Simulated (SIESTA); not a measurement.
SIESTA run on Co2O3F (C2/m, 12 atoms in the cell): self-consistent single point.

Method of the run: LDA PW92, numerical atomic orbitals DZP, PseudoDojo LDA standard norm-conserving potentials (rewritten from UPF to PSML) run with SIESTA.

```
CELL_PARAMETERS angstrom
      4.44799    -3.04231     0.00000
      4.44799     3.04231     0.00000
     -4.02061     0.00000     4.43171
ATOMIC_POSITIONS crystal
  Co 0.53523 0.53523 0.28251
  Co 0.46477 0.46477 0.71749
  Co 0.00000 0.00000 0.50000
  Co 0.00000 0.00000 0.00000
  O  0.17707 0.17707 0.42948
  O  0.82293 0.82293 0.57052
  O  0.70132 0.29868 0.50000
  O  0.29868 0.70132 0.50000
  O  0.69634 0.30366 0.00000
  O  0.30366 0.69634 0.00000
  F  0.21608 0.21608 0.96238
  F  0.78392 0.78392 0.03762
```
Moments meant for the start (each program seeds them in its own way; μB, in the order of the atoms Co Co Co Co O O O O O O F F): 3.0 3.0 3.0 3.0 0.0 0.0 0.0 0.0 0.0 0.0 0.0 0.0.

Reference input (self-consistent single point, DFT, LDA PW92, numerical atomic orbitals DZP, PseudoDojo LDA standard norm-conserving potentials (rewritten from UPF to PSML)): XC.functional = LDA; XC.authors = PW92; potentials = PseudoDojo LDA standard; PAO.BasisSize = DZP; PAO.EnergyShift = 0.005 Ry; MeshCutoff = 300 Ry; kgrid.MonkhorstPack = 6 6 6; OccupationFunction = FD; ElectronicTemperature = 100 meV; Spin = polarized; MaxSCFIterations = 150; SCF.Mixer.Method = Pulay. This run's input differs from it in these lines:

```diff
@@ -44,3 +44,3 @@
 OccupationFunction           FD
-ElectronicTemperature        100.0 meV
+ElectronicTemperature        300.0 meV
 Spin                         polarized
```

The program printed (abridged):

```
        iscf     Eharris(eV)        E_KS(eV)     FreeEng(eV)     dDmax    Ef(eV) dHmax(eV)
   scf:    1   -20416.987604   -20582.629473   -20585.592017  0.839041 -2.961495 27.591726
     spin moment: {S} , |S| = {        0.0        0.0   13.07830 }    13.07830
   scf:    2   -20654.245948   -20624.917903   -20627.814388  0.176250 -4.516189 21.327334
     spin moment: {S} , |S| = {        0.0        0.0   11.53713 }    11.53713
   scf:    3   -20535.801336   -20620.792593   -20623.489465  0.392961 -5.970888 24.373265
     spin moment: {S} , |S| = {        0.0        0.0    8.62670 }     8.62670
   [... lines left out ...]
     spin moment: {S} , |S| = {        0.0        0.0    1.71782 }     1.71782
   scf:   88   -20656.044787   -20656.044762   -20659.268804  0.000040 -6.246383  0.000207
     spin moment: {S} , |S| = {        0.0        0.0    1.71708 }     1.71708
   scf:   89   -20656.044769   -20656.044766   -20659.268804  0.000016 -6.246377  0.000174
     spin moment: {S} , |S| = {        0.0        0.0    1.71688 }     1.71688
   scf:   90   -20656.044731   -20656.044749   -20659.268804  0.000009 -6.246375  0.000173
     spin moment: {S} , |S| = {        0.0        0.0    1.71676 }     1.71676
SCF Convergence by DM+H criterion
max |DM_out - DM_in|         :     0.0000087822
max |H_out - H_in|      (eV) :     0.0001726845
SCF cycle converged after 90 iterations

Using DM_out to compute the final energy and forces

siesta: E_KS(eV) =           -20656.0447

siesta: E_KS - E_eggbox =    -20656.0447

siesta: Atomic forces (eV/Ang):
     1   -0.284379    0.000000    0.077924
     2    0.284377   -0.000000   -0.077925
     3   -0.000000   -0.000000   -0.000000
     4   -0.000000   -0.000000   -0.000000
     5    0.305809    0.000000   -0.010548
     6   -0.305802    0.000000    0.010554
     7   -0.000004    1.001074    0.000003
     8   -0.000004   -1.001074    0.000003
     9    0.000003    0.280194   -0.000004
    10    0.000003   -0.280194   -0.000004
    11   -0.282006    0.000000   -0.171102
   [... lines left out ...]
siesta: FreeEng =    -20659.268804
siesta: Cell volume =        119.941365 Ang**3
siesta:        -229.13276290       -212.42211228  kBar
   [... lines left out ...]
     5    -0.465583    6.465583    0.050183  O
     6    -0.465584    6.465584    0.050184  O
     7    -0.449522    6.449522    0.034989  O
     8    -0.449522    6.449522    0.034989  O
     9    -0.456462    6.456462    0.035327  O
    10    -0.456462    6.456462    0.035327  O
    11    -0.278518    7.278518    0.049251  F
    12    -0.278518    7.278518    0.049251  F
 Total    -0.000000                1.716760
```

The run converged in 90 iterations. Against the reference run the free energy drops by 117 meV/atom, the pressure goes from -25.07 to -22.91 GPa, the largest force goes from 1.119 to 1.001 eV/Å and the size of the net moment goes from 0.38 to 0.14 μB/atom. The two runs end in different magnetic states: in the reference all Co moments are parallel (0.27, 0.27, 1.37 and 1.54 μB), while here the first two Co point against the others (-0.30, -0.30, 0.81 and 1.17 μB). The differences thus mix the broader smearing with a change of magnetic order, and the lower free energy, which includes the electronic entropy term, doesn't show that this order is the more stable one.

The starting cell comes from a database of computed structures (which also holds hypothetical and non-ambient phases and stackings), without a prior relaxation at this level. The magnetic order is the one reached from the typed start; others were not searched systematically. Values carry the incompleteness of an atom-centred basis. With a pressure of about -23 GPa the cell is away from its equilibrium volume at this level. Forces in this geometry exceed 1 eV/Å.

Cost on one core of a shared machine: roughly 20 min.
